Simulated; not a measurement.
Take ScCuO2 (space group P6_3/mmc, No. 194) as the base.

```xyz
8
Lattice="3.2029 0.0000 0.0000 -1.6014 2.7738 0.0000 0.0000 0.0000 11.2843" Properties=species:S:1:pos:R:3 pbc="T T T"
Cu     0.0000     1.8492     2.8211
Cu     1.6014     0.9246     8.4633
Sc     0.0000     0.0000     0.0000
Sc     0.0000     0.0000     5.6422
O      0.0000     1.8492     1.0096
O      1.6014     0.9246     6.6518
O      0.0000     1.8492     4.6325
O      1.6014     0.9246    10.2747
```

Cartesian axes are those of the cell as printed.

Method: PBEsol (PAW; 420 eV plane waves; no spin-orbit coupling).

Perturbation: tensor shear ε_xz = +1.20 % (engineering shear γ = 0.0240); the atoms relax in the strained cell.

Question: What does the calculation give for the electron mass and stress after the change?

Answer: The electron mass amounts to 1.1 mₑ along x, 0.91 mₑ along y, 0.99 mₑ along z (at M); the stress (xx, yy, zz, yz, xz, xy; compression positive) amounts to (-0.02, -0.02, -0.07, 0.00, -0.47, 0.00) GPa.

The levels and masses belong to the bands next to the band gap. Masses are band curvatures over ±0.01 Å⁻¹ around the edge. Whether these cells are dynamically stable was not tested. No Hubbard U is applied. The final runs are not spin-polarised.
